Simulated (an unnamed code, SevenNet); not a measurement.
**How the lattice constant a of WTe2 (P6₃/mmc, No. 194, 6 atoms in the cell; start mp-1019322; a measured phase of this formula has another space group) moves with the method**

No measured value is used here.

```tsv
level (code)	value (Å)
SevenNet-0	3.559
SevenNet-l3i5	3.561
LDA (unnamed code)	[?]
PBE (unnamed code)	3.560
PBEsol (unnamed code)	3.497
PBE-D3(BJ) (unnamed code)	3.500
HSE06 (unnamed code)	[?]
```

What belongs in the gaps?


- LDA (unnamed code), value (Å): 3.476
- HSE06 (unnamed code), value (Å): 3.521

Density-functional levels without +SOC have no spin–orbit coupling. SevenNet-0, SevenNet-l3i5, PBE, PBE-D3(BJ), HSE06: the relaxation could not lower the start's symmetry, so the cell can be a saddle point above a distorted one. PBE-D3(BJ): a distance lies near a switch of the dispersion term, which can move the cell. Cutoffs and k meshes differ between the levels. The unnamed code's density-functional and Hartree–Fock values are scalar-relativistic unless marked +SOC, with PAW data made under PBE.

Machine-learned potentials (SevenNet-0, SevenNet-l3i5) are trained on DFT data: a solid inside that data is no test of them.

A start named mp-… is a Materials Project structure, which need not be a measured phase.
